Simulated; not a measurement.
Start from SnSe$_{2}$ in the CdI2 type structure (space group P-3m1, No. 164; a = 3.840 Å, c = 6.007 Å; layered, stacked along the Cartesian z axis). Axes: x lies along a and z along c of the hexagonal cell.

The values are results of PBE-D3(BJ) (PAW, spin-orbit coupling left out), not measurements.

Strains are applied to the cell and any free atomic positions relax.

One change was made to it. Results:

The band gap falls by 0.04 eV (0.36 eV → 0.32 eV); the smallest direct gap goes up by 0.26 eV, from 0.82 eV to 1.08 eV; the pressure (mean of the normal stresses, compression positive) goes from zero to 16.3 kbar; the energy rises by 7.9 meV/atom.

Problem. Name the change that was made.
A) uniaxial strain ε_xx = +1.00 %
B) uniaxial strain ε_xx = −1.50 %
C) uniaxial strain ε_xx = −3.00 %
D) uniaxial strain ε_xx = +1.50 %

Solution. C, uniaxial strain ε_xx = −3.00 %. For comparison, the energy relative to the base in the other runs: uniaxial strain ε_xx = +1.00 % gives +0.8 meV/atom; uniaxial strain ε_xx = −1.50 % gives +1.9 meV/atom; uniaxial strain ε_xx = +1.50 % gives +1.8 meV/atom.

No phonon test of stability was made. A zero or small gap of SnSe2 under uniaxial strain ε_xx = +1.50 % can be the functional's error rather than a property of the material.
